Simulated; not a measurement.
Consider this model of amorphous Ge40.

```xyz
40
Lattice="10.3120 0.5291 0.5330 0.5291 9.5394 0.0626 0.5330 0.0626 9.5811" Properties=species:S:1:pos:R:3 pbc="T T T"
Ge     7.9696     1.6117     3.6126
Ge     3.0640     7.8606     0.7770
Ge     5.3134     9.4082     1.2861
Ge     0.6585     4.6418     5.9038
Ge     1.2971     9.4791     8.9496
Ge     5.9233     3.3858     4.3135
Ge     5.7555     8.7076     3.8468
Ge     7.6070     7.4370     5.5554
Ge     3.9424     6.9576     3.5422
Ge     9.3003     8.7741     7.0053
Ge     1.8176     5.9680     9.0540
Ge     9.7980     8.1476     9.4454
Ge     7.9439     9.2003     1.9300
Ge     3.2609     3.9971     0.5371
Ge     1.1909     4.0415     3.4497
Ge    10.6885     4.1995     9.6123
Ge     3.2447     8.4616     7.3075
Ge     1.3093     7.2778     5.8609
Ge     3.6102     4.7219     4.6848
Ge     5.4142     2.2582     0.6507
Ge     9.4922     3.2531     2.4120
Ge     3.1018     1.3729     6.5689
Ge     8.6140     5.7083     9.2458
Ge     7.0816     3.1630     6.6125
Ge     4.8715     5.8246     1.4096
Ge     8.3940     6.9454     3.1190
Ge     4.8672     2.7556     7.8953
Ge     3.9124     5.0667     7.2400
Ge     0.6659     2.0703     7.0596
Ge     2.6999     2.2094     2.3744
Ge     5.4302     7.0615     7.1182
Ge     0.5638     6.0363     2.0389
Ge     4.2610     1.5005     4.2652
Ge     8.5808     2.1472     9.9326
Ge     8.3372     5.3232     6.7678
Ge     1.5712     7.9834     3.3082
Ge     9.0366     1.5518     6.0793
Ge     7.1539     4.6873     2.1936
Ge     0.8601     0.5288     1.7194
Ge     6.5411     7.4874     9.3481
```

Method: PBE, scalar-relativistic without spin-orbit coupling (plane waves to 420 eV, PAW).

The cell was made by melting and quenching with the CHGNet potential and then relaxed with DFT. The hot cell started wider than the set density and was brought back towards it in steps. It is the lowest in DFT energy of 4 quenches. It is a model cell: composition and starting density were chosen by hand, and all elements were melted together. No dispersion term was used. A short ab initio anneal came between quench and relaxation. Its density started from a set value of 5.15 and ended at 5.15 g/cm³. The quench (nominally 19 K/ps over its main leg) was far faster than any real one, so the model tends to hold more defects than a real film. A cell of this size samples the disorder only roughly. The volume was held where the preparation left it and the shape relaxed, at a PBE pressure of -1.6 GPa (tension). Stress components on the final sampling reach 2.2 GPa. On a 2×2×2 Γ-centred mesh force components of up to 0.40 eV/Å stay, since the relaxation ran on one k-point at (1/4, 1/4, 1/4).

Bonds are counted up to Ge-Ge 2.85 Å.

Problem. Give the coordination numbers, mean bond lengths and angles.

Solution. 
```
Quantity                                                         Result
-----------------------  ----------------------------------------------
Mean coordination of Ge  4.00 (3 with 2, 1 with 3, 29 with 4, 7 with 5)
Mean Ge-Ge bond                    2.637 Å (spread 0.090 Å, 80 counted)
Bond angle at Ge                              mean 106.3°, spread 19.9°
```

Problem. Which atoms depart from the most common coordination of their element?

Solution. Ge2 has 2 (Ge3 2.78 Å, Ge25 2.80 Å; Ge11 at 2.95 Å just beyond; Ge36 at 2.94 Å just beyond; Ge39 at 2.95 Å just beyond); Ge3 has 5 (Ge20 2.54 Å, Ge40 2.59 Å, Ge7 2.69 Å, Ge13 2.72 Å, Ge2 2.78 Å); Ge6 has 5 (Ge33 2.51 Å, Ge24 2.58 Å, Ge19 2.70 Å, Ge38 2.78 Å, Ge1 2.80 Å); Ge8 has 5 (Ge35 2.54 Å, Ge10 2.60 Å, Ge26 2.61 Å, Ge31 2.71 Å, Ge7 2.82 Å); Ge11 has 2 (Ge32 2.67 Å, Ge16 2.71 Å; Ge12 at 2.86 Å just beyond; Ge28 at 2.91 Å just beyond; Ge14 at 2.95 Å just beyond; Ge2 at 2.95 Å just beyond); Ge21 has 5 (Ge1 2.54 Å, Ge16 2.62 Å, Ge38 2.75 Å, Ge39 2.77 Å, Ge34 2.77 Å; Ge15 at 2.87 Å just beyond); Ge25 has 5 (Ge40 2.56 Å, Ge9 2.59 Å, Ge14 2.59 Å, Ge38 2.67 Å, Ge2 2.80 Å); Ge27 has 5 (Ge28 2.58 Å, Ge24 2.59 Å, Ge22 2.61 Å, Ge20 2.61 Å, Ge14 2.79 Å); Ge28 has 3 (Ge31 2.51 Å, Ge27 2.58 Å, Ge19 2.60 Å; Ge11 at 2.91 Å just beyond); Ge29 has 5 (Ge22 2.58 Å, Ge16 2.59 Å, Ge37 2.68 Å, Ge5 2.81 Å, Ge4 2.82 Å); Ge34 has 2 (Ge20 2.66 Å, Ge21 2.77 Å; Ge13 at 2.93 Å just beyond; Ge16 at 2.96 Å just beyond).

Problem. What Bader charges do the atoms carry, from a run on one k-point at (1/4, 1/4, 1/4)?

Solution. Means (range): Ge +0.00 e (-0.09 to +0.10).
| atom | charge (e) |
|---|---|
| Ge1 | +0.10 |
| Ge2 | +0.08 |
| Ge3 | -0.05 |
| Ge4 | +0.04 |
| Ge5 | +0.04 |
| Ge6 | -0.07 |
| Ge7 | +0.05 |
| Ge8 | +0.01 |
| Ge9 | -0.03 |
| Ge10 | -0.06 |
| Ge11 | +0.05 |
| Ge12 | -0.02 |
| Ge13 | -0.05 |
| Ge14 | +0.03 |
| Ge15 | -0.05 |
| Ge16 | +0.03 |
| Ge17 | -0.04 |
| Ge18 | +0.02 |
| Ge19 | +0.02 |
| Ge20 | +0.03 |
| Ge21 | -0.09 |
| Ge22 | +0.03 |
| Ge23 | -0.03 |
| Ge24 | -0.00 |
| Ge25 | -0.06 |
| Ge26 | +0.02 |
| Ge27 | -0.07 |
| Ge28 | +0.02 |
| Ge29 | +0.01 |
| Ge30 | +0.04 |
| Ge31 | -0.01 |
| Ge32 | -0.04 |
| Ge33 | -0.01 |
| Ge34 | +0.09 |
| Ge35 | -0.03 |
| Ge36 | -0.04 |
| Ge37 | +0.00 |
| Ge38 | +0.04 |
| Ge39 | -0.01 |
| Ge40 | +0.01 |
